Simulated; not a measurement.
Consider a 32-atom cell of (Al,Ga)(P,As) started in the zinc blende structure, site fractions Al 0.438, Ga 0.562, P 0.438, As 0.562, short-range order -0.02 among the nearest mixed sites (0 is random, a negative value favours unlike neighbours), space group P1 at the end. Its start, relaxed beforehand with a learned potential, with the cell vectors rounded and in units of the cubic lattice parameter a:

```
CELL_PARAMETERS alat
     -1     1     1
      1    -1     1
      1     1    -1
ATOMIC_POSITIONS crystal
  Al 0.98883 0.24904 0.74074
  Al 0.99911 0.50021 0.50929
  Ga 0.01259 0.76195 0.26260
  Ga 0.25990 0.99871 0.75186
  Ga 0.00144 0.00160 0.00040
  Ga 0.24955 0.25027 0.51117
  Al 0.24953 0.50107 0.24919
  Al 0.48933 0.73782 0.74875
  Ga 0.25126 0.75108 0.99026
  Ga 0.49943 0.01003 0.51016
  Ga 0.51095 0.26031 0.24846
  Al 0.73658 0.48868 0.73755
  Al 0.49966 0.49006 0.98865
  Al 0.75046 0.73940 0.50014
  Ga 0.76281 0.01137 0.26197
  Ga 0.74093 0.25131 0.98980
  As 0.24959 0.49635 0.99363
  P  0.24769 0.74870 0.74574
  P  0.25378 0.00605 0.50779
  P  0.49944 0.24813 0.99638
  As 0.25467 0.25039 0.25623
  P  0.49746 0.49507 0.74628
  As 0.50295 0.75348 0.50600
  As 0.74466 0.99898 0.99761
  As 0.50151 0.00440 0.25214
  P  0.74724 0.25240 0.74893
  P  0.75172 0.49685 0.50157
  As 0.99500 0.74344 0.99440
  As 0.74832 0.74751 0.24823
  As 0.00291 0.00167 0.74697
  P  0.00456 0.25502 0.50401
  As 0.99613 0.49867 0.25311
```

The mixing enthalpy is taken against the end members in the zinc blende type, relaxed in the same cell and mesh.

Method: PBE (plane waves to 420 eV, PAW). No spin–orbit coupling; PBE gaps are too small against experiment. Its k-point mesh 3×3×3, Fermi–Dirac width 0.01 eV.

```csv
end member,weight,volume per atom (Å³),PBE gap (eV)
AlP,0.191,20.91,1.63
AlAs,0.246,23.52,1.51
GaP,0.246,20.88,1.57
GaAs,0.316,23.70,0.16
```

Q: Predict the alloy's volume, bond lengths, mixing enthalpy and gap.

A: 
* **volume per atom**: 22.36 Å³
* **As–Ga bonds (within 1.22 times the sum of covalent radii)**: 2.475 Å on average, from 2.462 to 2.491 (21)
* **Al–As bonds (within 1.22 times the sum of covalent radii)**: 2.469 Å on average, from 2.455 to 2.485 (15)
* **Ga–P bonds (within 1.22 times the sum of covalent radii)**: 2.401 Å on average, from 2.391 to 2.415 (15)
* **Al–P bonds (within 1.22 times the sum of covalent radii)**: 2.397 Å on average, from 2.386 to 2.407 (13)
* **mixing enthalpy per site of the first mixed sublattice**: 15 meV
* **departure of the mean lattice parameter from Vegard's line**: under 0.15 %, inside the noise of the relaxations
* **PBE gap over the mesh and listed points off it**: 1.33 eV
